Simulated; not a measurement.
Start of a relaxation of Co-slab on La2O3(0001)-slab (a run towards one local minimum of the spacing) (layers strained to one cell; started ferromagnetic):

```
CELL_PARAMETERS angstrom
      6.66917     0.00000     0.00000
     -3.33458     5.77567     0.00000
      0.00000     0.00000    36.65000
ATOMIC_POSITIONS crystal
  O  0.33333 0.33333 0.24557
  O  0.66667 0.00000 0.24557
  O  0.00000 0.66667 0.24557
  La 0.33333 0.00000 0.26393
  La 0.66667 0.66667 0.26393
  La 0.00000 0.33333 0.26393
  O  0.00000 0.00000 0.30485
  O  0.33333 0.66667 0.30485
  O  0.66667 0.33333 0.30485
  La 0.33333 0.33333 0.34576
  La 0.66667 0.00000 0.34576
  La 0.00000 0.66667 0.34576
  O  0.33333 0.00000 0.36413
  O  0.66667 0.66667 0.36413
  O  0.00000 0.33333 0.36413
  O  0.33333 0.33333 0.41255
  O  0.66667 0.00000 0.41255
  O  0.00000 0.66667 0.41255
  La 0.33333 0.00000 0.43092
  La 0.66667 0.66667 0.43092
  La 0.00000 0.33333 0.43092
  O  0.00000 0.00000 0.47183
  O  0.33333 0.66667 0.47183
  O  0.66667 0.33333 0.47183
  La 0.33333 0.33333 0.51274
  La 0.66667 0.00000 0.51274
  La 0.00000 0.66667 0.51274
  O  0.33333 0.00000 0.53111
  O  0.66667 0.66667 0.53111
  O  0.00000 0.33333 0.53111
  Co 0.19048 0.23810 0.59114
  Co 0.33333 0.66667 0.59114
  Co 0.47619 0.09524 0.59114
  Co 0.61905 0.52381 0.59114
  Co 0.76191 0.95238 0.59114
  Co 0.90476 0.38095 0.59114
  Co 0.04762 0.80952 0.59114
  Co 0.23810 0.04762 0.64557
  Co 0.38095 0.47619 0.64557
  Co 0.52381 0.90476 0.64557
  Co 0.66667 0.33333 0.64557
  Co 0.80952 0.76190 0.64557
  Co 0.95238 0.19048 0.64557
  Co 0.09524 0.61905 0.64557
  Co 0.19048 0.23810 0.70001
  Co 0.33333 0.66667 0.70001
  Co 0.47619 0.09524 0.70001
  Co 0.61905 0.52381 0.70001
  Co 0.76191 0.95238 0.70001
  Co 0.90476 0.38095 0.70001
  Co 0.04762 0.80952 0.70001
  Co 0.23810 0.04762 0.75444
  Co 0.38095 0.47619 0.75444
  Co 0.52381 0.90476 0.75444
  Co 0.66667 0.33333 0.75444
  Co 0.80952 0.76190 0.75444
  Co 0.95238 0.19048 0.75444
  Co 0.09524 0.61905 0.75444
```
Starting moments (μB, in the order of the record's atoms O O O La La La O O O La La La O O O O O O La La La O O O La La La O O O Co Co Co Co Co Co Co Co Co Co Co Co Co Co Co Co Co Co Co Co Co Co Co Co Co Co Co Co): 0.0 0.0 0.0 0.0 0.0 0.0 0.0 0.0 0.0 0.0 0.0 0.0 0.0 0.0 0.0 0.0 0.0 0.0 0.0 0.0 0.0 0.0 0.0 0.0 0.0 0.0 0.0 0.0 0.0 0.0 1.7 1.7 1.7 1.7 1.7 1.7 1.7 1.7 1.7 1.7 1.7 1.7 1.7 1.7 1.7 1.7 1.7 1.7 1.7 1.7 1.7 1.7 1.7 1.7 1.7 1.7 1.7 1.7.

All values below come from PBE+D3(BJ) (plane waves to 420 eV, PAW). Scalar-relativistic, without spin–orbit coupling. Its k-point mesh 6×6×1, Fermi–Dirac width 0.05 eV. A dipole correction is on.

Held fixed: the whole cell; x and y of atoms 45, 46, 47, 48, 49, 50, 51, 52, 53, 54, 55, 56, 57, 58 are held; free forces relaxed under 0.02 eV/Å.

**Question.** What does it relax into, and how much energy is released?

**Answer.** The energy falls by 0.741 eV, and the end has space group P3, which the start had and the run cannot lower; the largest move of an atom within the cell is 0.162 Å (Co31).

```
CELL_PARAMETERS angstrom
      6.66917     0.00000     0.00000
     -3.33458     5.77567     0.00000
      0.00000     0.00000    36.65000
ATOMIC_POSITIONS crystal
  O  0.33321 0.33319 0.24253
  O  0.66681 0.00002 0.24253
  O  0.99998 0.66679 0.24253
  La 0.33349 0.99996 0.26079
  La 0.66647 0.66651 0.26079
  La 0.00004 0.33353 0.26079
  O  0.00000 0.00000 0.30334
  O  0.33333 0.66667 0.30320
  O  0.66667 0.33333 0.30322
  La 0.33299 0.33293 0.34519
  La 0.66707 0.00006 0.34519
  La 0.99994 0.66701 0.34519
  O  0.33393 0.99990 0.36413
  O  0.66597 0.66607 0.36413
  O  0.00010 0.33403 0.36413
  O  0.33232 0.33217 0.41286
  O  0.66783 0.00015 0.41286
  O  0.99985 0.66768 0.41286
  La 0.33470 0.99977 0.43178
  La 0.66507 0.66530 0.43178
  La 0.00023 0.33493 0.43178
  O  0.00000 0.00000 0.47452
  O  0.33333 0.66667 0.47327
  O  0.66667 0.33333 0.47334
  La 0.33055 0.32954 0.51561
  La 0.67046 0.00100 0.51561
  La 0.99900 0.66945 0.51561
  O  0.34214 0.00075 0.53429
  O  0.65861 0.65786 0.53429
  O  0.99925 0.34139 0.53429
  Co 0.18782 0.23596 0.59555
  Co 0.33333 0.66667 0.59447
  Co 0.46297 0.08683 0.58895
  Co 0.62386 0.53703 0.58895
  Co 0.76404 0.95186 0.59555
  Co 0.91317 0.37614 0.58895
  Co 0.04814 0.81218 0.59555
  Co 0.24359 0.05066 0.64589
  Co 0.38841 0.47894 0.64526
  Co 0.52106 0.90947 0.64526
  Co 0.66667 0.33333 0.64178
  Co 0.80707 0.75641 0.64589
  Co 0.94934 0.19293 0.64589
  Co 0.09053 0.61159 0.64526
  Co 0.19048 0.23810 0.70043
  Co 0.33333 0.66667 0.70013
  Co 0.47619 0.09524 0.70042
  Co 0.61905 0.52381 0.70042
  Co 0.76190 0.95238 0.70043
  Co 0.90476 0.38095 0.70042
  Co 0.04762 0.80952 0.70043
  Co 0.23810 0.04762 0.75286
  Co 0.38095 0.47619 0.75281
  Co 0.52381 0.90476 0.75281
  Co 0.66667 0.33333 0.75286
  Co 0.80952 0.76190 0.75286
  Co 0.95238 0.19048 0.75286
  Co 0.09524 0.61905 0.75281
```
Starting moments (μB, in the order of the record's atoms O O O La La La O O O La La La O O O O O O La La La O O O La La La O O O Co Co Co Co Co Co Co Co Co Co Co Co Co Co Co Co Co Co Co Co Co Co Co Co Co Co Co Co): 0.0 0.0 0.0 0.0 0.0 0.0 0.0 0.0 0.0 0.0 0.0 0.0 0.0 0.0 0.0 0.0 0.0 0.0 0.0 0.0 0.0 0.0 0.0 0.0 0.0 0.0 0.0 0.0 0.0 0.0 1.7 1.7 1.7 1.7 1.7 1.7 1.7 1.7 1.7 1.7 1.7 1.7 1.7 1.7 1.7 1.7 1.7 1.7 1.7 1.7 1.7 1.7 1.7 1.7 1.7 1.7 1.7 1.7.
